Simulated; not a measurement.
Start from HgSe in the zinc blende structure (space group F-43m, No. 216).

```
CELL_PARAMETERS angstrom
      0.00000     3.06639     3.06639
      3.06639     0.00000     3.06639
      3.06639     3.06639     0.00000
ATOMIC_POSITIONS crystal
  Hg 0.00000 0.00000 0.00000
  Se 0.25000 0.25000 0.25000
```

Cartesian axes are those of the cell as printed.

The values are results of Kohn–Sham DFT with the PBEsol functional, run with PAW and 420 eV plane waves, no spin-orbit coupling, not measurements.

Before the change:

| Quantity | Result |
|---|---|
| Pressure | 0.0 GPa |

It is then changed as follows: uniaxial strain ε_zz = −2.50 %, all other strain components held at zero, atoms relaxed at fixed cell.

### Question
Estimate the effect on the energy relative to the base.

### Answer
The energy increases by 3.6 meV/atom.

### Question
How does this affect the pressure?

### Answer
The pressure (mean of the normal stresses, compression positive) goes from zero to 1.4 GPa.

With Hg present, leaving out spin-orbit coupling can change the band edges. Whether these cells are dynamically stable was not tested. The final runs are not spin-polarised.
